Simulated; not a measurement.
# Worked sum: surface energy of the Os(0001) slab, the mean of its two faces

Subject: the surface energy of the Os(0001) slab, the mean of its two faces. Reaction: 16 Os (hcp) → cell A.

A: a slab of Os (hcp, P6₃/mmc) cut along (0001), 16 atoms, hexagonal cell of 2.75 Å (6.6 Å²), symmetry P-3m1, 32.5 Å thick under 16 Å of vacuum, in-plane vectors held at the crystal's; planes from bottom to top: Os × 16; all atoms within 0.5 Å of the crystal's sites, so no reconstruction; spin state with PBE: run without spin.

Method: PAW, neutral cells at 0 K with nuclei at rest, on structures from PBE. The program runs with its default PAW set. Other levels take these structures. The lattices are those relaxed with PBE, so at other levels the solids can be strained, which adds to the spread. A dispersion term (D3(BJ), or D4 for r2SCAN) was computed beside these levels and is taken off wherever the name lacks it. The runs are scalar-relativistic, without spin-orbit coupling.

Total energies of the cells in eV, at zero smearing width. They compare only within one column; the weights balance every element.

```tsv
cell	atoms	weight	PBE	PBE+D3(BJ)
A: Os(0001) slab	16	+1	-182150.32549	-182159.85477
Os (hcp)	2	−8	-22769.09738	-22770.37891
```

PBE: (-182150.32549) − 8 × (-22769.09738) = 2.4536 eV; dividing by 2 × 6.571 Å² and converting at 16.022 J/m² per eV/Å² gives 2.99 J/m².

PBE+D3(BJ): (-182159.85477) − 8 × (-22770.37891) = 3.1765 eV; dividing by 2 × 6.571 Å² and converting at 16.022 J/m² per eV/Å² gives 3.87 J/m².
